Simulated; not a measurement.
Consider C in the diamond structure (space group Fd-3m, No. 227; a = 3.572 Å). Axes: x, y, z lie along the cube axes.

The values are results of PBE (plane waves to 420 eV, PAW, no spin-orbit coupling), not measurements.

Strains are applied to the cell and any free atomic positions relax.

One change was made to it. Results:

```tsv
quantity	base	after
smallest direct gap	5.58 eV	5.32 eV
pressure (mean of the normal stresses, compression positive)	0.00 GPa	0.14 GPa
energy relative to the base (free energy F)	0 meV/atom	+2.9 meV/atom
band gap	4.13 eV	4.07 eV
```

Problem. What was done to the base?
(A) tensor shear ε_xy = +0.29 %
(B) tensor shear ε_xy = +0.86 %
(C) tensor shear ε_xy = +1.71 %

Solution. B, tensor shear ε_xy = +0.86 %. For comparison, the band gap in the other runs: tensor shear ε_xy = +1.71 % gives 3.95 eV; tensor shear ε_xy = +0.29 % gives 4.12 eV.

Stability against distortions was not tested.

The program is a quantum-chemistry and plane-wave code.
